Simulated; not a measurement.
A set of related cells and their Bader charge of Al.

Cell A: Al(BN)8 (Cm), 17 atoms in the cell; this is a structure built by hand that this text hasn't matched to a measured one; metallic (partly filled levels) with PBE, k-point mesh 8×8×5 on the run's own vectors.
```yaml
crystal:
  lattice:
    - [4.33523, -2.50294, 0.00306]
    - [-4.33523, -2.50294, -0.00306]
    - [-0.00471, 0.00000, -9.47386]
  atoms:
    - { symbol: B, position: [0.00027, 0.99973, 0.92531] }
    - { symbol: N, position: [0.66660, 0.83336, 0.92576] }
    - { symbol: N, position: [0.99951, 0.00049, 0.57424] }
    - { symbol: B, position: [0.66584, 0.83316, 0.57469] }
    - { symbol: B, position: [0.49993, 0.50007, 0.92621] }
    - { symbol: N, position: [0.16664, 0.33340, 0.92576] }
    - { symbol: N, position: [0.49950, 0.50050, 0.57698] }
    - { symbol: B, position: [0.16684, 0.33416, 0.57469] }
    - { symbol: B, position: [0.49926, 0.99969, 0.92531] }
    - { symbol: N, position: [0.16660, 0.83340, 0.92302] }
    - { symbol: N, position: [0.49948, 0.00049, 0.57420] }
    - { symbol: B, position: [0.16616, 0.83384, 0.57379] }
    - { symbol: B, position: [0.00031, 0.50074, 0.92531] }
    - { symbol: N, position: [0.66661, 0.33339, 0.92585] }
    - { symbol: N, position: [0.99951, 0.50052, 0.57420] }
    - { symbol: B, position: [0.66582, 0.33418, 0.57469] }
    - { symbol: Al, position: [0.83056, 0.16944, 0.24999] }
```

Cell B: Al(BN)3 (Cmcm), 14 atoms in the cell; this is a structure built by hand that this text hasn't matched to a measured one; metallic (partly filled levels) with PBE, k-point mesh 10×10×6 on the run's own vectors.
```
CELL_PARAMETERS angstrom
      0.00000     3.74019     2.15942
      0.00000    -3.74019     2.15942
     12.65372     0.00000     0.00000
ATOMIC_POSITIONS crystal
  B  0.99554 0.99554 0.00000
  N  0.99463 0.66172 0.00000
  N  0.99985 0.99985 0.50000
  B  0.00075 0.66696 0.50000
  B  0.32791 0.66170 0.00000
  N  0.32880 0.32880 0.00000
  N  0.33403 0.66694 0.50000
  B  0.33311 0.33311 0.50000
  B  0.66170 0.32791 0.00000
  N  0.66172 0.99463 0.00000
  N  0.66694 0.33403 0.50000
  B  0.66696 0.00075 0.50000
  Al 0.66402 0.66402 0.25003
  Al 0.66402 0.66402 0.74997
```

Computed with an electronic-structure code (plane waves, PAW), the program's default PAW set, cutoff 420 eV, 500 eV for r2SCAN. The structures are at rest with PBE+D3(BJ); other levels are single points on them. HSE06 runs on coarser k-point meshes. Some cells are metallic or hold partly filled levels, where a hybrid on a coarse mesh is less sure. Neutral cells; Fermi-Dirac smearing of at most 0.05 eV in the solids, energies taken to zero width. The lattices are those relaxed with PBE+D3(BJ), so at other levels the solids can be strained, which adds to the spread. Larger cells are relaxed on a coarser mesh till forces fall under 0.03 eV/Å, which some starts already meet. No structure search was made; lower ones may exist. A dispersion term ran beside these levels; it doesn't touch the electrons. Electrons of density maxima off the nuclei are shared among the atoms. Mean over the atoms, with the range where they differ; positive means electrons lost.

Task: Give the Bader charge of Al (e) at the level PBE, cell by cell.

Result: 
```
cell   PBE
----  ----
A     0.11
B     0.08
```

With PBE the value differs by no more than 0.03 e between the cells.

Task: How do the other levels compare?

Result: 
| system | r2SCAN | HSE06 |
|---|---|---|
| A | 0.10 | 0.11 |
| B | 0.07 | 0.08 |

With r2SCAN the value differs by no more than 0.03 e between the cells. With HSE06 the value differs by no more than 0.03 e between the cells.

The program is an electronic-structure code.
